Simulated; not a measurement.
The starting structures come from a database of crystals and need not be the phases stable at ambient conditions.

By LDA and PBEsol, the system below comes out a metal.

Data:

```yaml
crystal:
  lattice:
    - [4.90337, 0.00000, 0.00000]
    - [0.00000, 6.93441, 0.00000]
    - [0.00000, 3.46721, 3.46721]
  atoms:
    - { symbol: Ir, position: [0.00000, 0.50000, 0.00000] }
    - { symbol: Ir, position: [0.50000, 0.00000, 0.50000] }
    - { symbol: Ir, position: [0.00000, 0.00000, 0.00000] }
    - { symbol: Ir, position: [0.50000, 0.50000, 0.50000] }
    - { symbol: O, position: [0.65013, 0.84987, 0.00000] }
    - { symbol: O, position: [0.34987, 0.15013, 0.00000] }
    - { symbol: O, position: [0.15013, 0.65013, 0.50000] }
    - { symbol: O, position: [0.84987, 0.34987, 0.50000] }
    - { symbol: O, position: [0.34987, 0.34987, 0.30026] }
    - { symbol: O, position: [0.65013, 0.65013, 0.69974] }
    - { symbol: O, position: [0.84987, 0.15013, 0.19974] }
    - { symbol: O, position: [0.15013, 0.84987, 0.80026] }
```

Space group of this cell: Pa-3. The cell is taken as given; by PBEsol its mean pressure is -8.0 GPa.

The current runs along the normal of the first two printed vectors, the (110) plane. All runs by the program, plane waves and PAW, without spin-orbit coupling; the base is PBEsol.

```json
[
 {"run": "base", "mean pressure (GPa)": "-8.0", "G/A, both spins (10¹⁵ S/m²)": "0.87"},
 {"run": "all lengths scaled by 0.98", "mean pressure (GPa)": "12.9", "G/A, both spins (10¹⁵ S/m²)": "0.93"},
 {"run": "all lengths scaled by 1.02", "mean pressure (GPa)": "-23.1", "G/A, both spins (10¹⁵ S/m²)": "___"},
 {"run": "lda in place of pbesol", "mean pressure (GPa)": "-15.3", "G/A, both spins (10¹⁵ S/m²)": "0.87"},
 {"run": "lengths across the current scaled by 0.98, ions clamped", "mean pressure (GPa)": "5.4", "G/A, both spins (10¹⁵ S/m²)": "0.86"},
 {"run": "lengths along the current scaled by 0.97, ions clamped", "mean pressure (GPa)": "2.0", "G/A, both spins (10¹⁵ S/m²)": "0.90"},
 {"run": "lengths along the current scaled by 1.03, ions clamped", "mean pressure (GPa)": "-15.9", "G/A, both spins (10¹⁵ S/m²)": "___"}
]
```

Task: What belongs in the gaps?

Result: 
- all lengths scaled by 1.02, G/A, both spins (10¹⁵ S/m²): 0.82
- lengths along the current scaled by 1.03, ions clamped, G/A, both spins (10¹⁵ S/m²): 0.77
